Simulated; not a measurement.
## Rh3Ta (1 1 0) on silicon (1 1 0) (film strained to the substrate, started from cuts of the bulks and a machine-learned relaxation)

A periodic stack without vacuum, Rh3Ta (1 1 0) on silicon (1 1 0) (film strained to the substrate, started from cuts of the bulks and a machine-learned relaxation): substrate slab Si16, film Ta4Rh10, surface cells [[0, -1], [1, -1]] and [[1, 0], [1, 1]], film strained by -0.6 and -0.6 %, outermost planes Si/Si and RhTa/RhTa as cut, which need not be the usual terminations and can put a slab off its formula.

The start was prepared with a machine-learned potential, and the result is one local minimum, with the in-plane cell held and forces under 0.04 eV/Å; the film can end far from its bulk form.

Calculation: PBE (plane waves to 420 eV, PAW). No spin–orbit coupling; the runs are not spin-polarised; PBE gaps are too small against experiment. Its k-point mesh 10×6×1, Fermi–Dirac width 0.05 eV.

The interface area is 21.2 Å² and the period is 24.18 Å. The gaps between the outermost planes at the two interfaces comes out as 0.90 and 0.86 Å and the Rh–Si contacts across the interfaces within 1.22 times the sum of covalent radii comes out as 10, mean 2.48 Å. The Si–Ta contacts across the interfaces within 1.22 times the sum of covalent radii is 8, mean 2.76 Å.

```yaml
crystal:
  lattice:
    - [3.86454, -0.00064, -0.17093]
    - [3.86260, 5.46899, -0.23471]
    - [-1.80263, -1.67019, 24.30157]
  atoms:
    - { symbol: Si, position: [0.11532, 0.44611, 0.10163] }
    - { symbol: Si, position: [0.35141, 0.69599, 0.08267] }
    - { symbol: Si, position: [0.27900, 0.21122, 0.00945] }
    - { symbol: Si, position: [0.88833, 0.14612, 0.06875] }
    - { symbol: Si, position: [0.17719, 0.49964, 0.25958] }
    - { symbol: Si, position: [0.42727, 0.74630, 0.25508] }
    - { symbol: Si, position: [0.14685, 0.96578, 0.17285] }
    - { symbol: Si, position: [0.39918, 0.21947, 0.18110] }
    - { symbol: Si, position: [0.23536, 0.55630, 0.41735] }
    - { symbol: Si, position: [0.49415, 0.80107, 0.41554] }
    - { symbol: Si, position: [0.20816, 0.02537, 0.33571] }
    - { symbol: Si, position: [0.46161, 0.27428, 0.33838] }
    - { symbol: Si, position: [0.65742, 0.50728, 0.58140] }
    - { symbol: Si, position: [0.21402, 0.96551, 0.58083] }
    - { symbol: Si, position: [0.26328, 0.08099, 0.49497] }
    - { symbol: Si, position: [0.53161, 0.33170, 0.49621] }
    - { symbol: Ta, position: [0.45481, 0.25434, 0.63217] }
    - { symbol: Rh, position: [0.94969, 0.74994, 0.61853] }
    - { symbol: Ta, position: [0.99897, 0.79359, 0.74401] }
    - { symbol: Rh, position: [0.72645, 0.52206, 0.68469] }
    - { symbol: Rh, position: [0.22448, 0.02423, 0.68457] }
    - { symbol: Rh, position: [0.49738, 0.29270, 0.74046] }
    - { symbol: Ta, position: [0.53970, 0.33736, 0.85730] }
    - { symbol: Rh, position: [0.27031, 0.06274, 0.79869] }
    - { symbol: Rh, position: [0.76893, 0.56531, 0.79904] }
    - { symbol: Rh, position: [0.04348, 0.83350, 0.85729] }
    - { symbol: Ta, position: [0.10406, 0.85935, 0.97371] }
    - { symbol: Rh, position: [0.81194, 0.60845, 0.91573] }
    - { symbol: Rh, position: [0.31849, 0.09968, 0.91307] }
    - { symbol: Rh, position: [0.58042, 0.38134, 0.97115] }
```
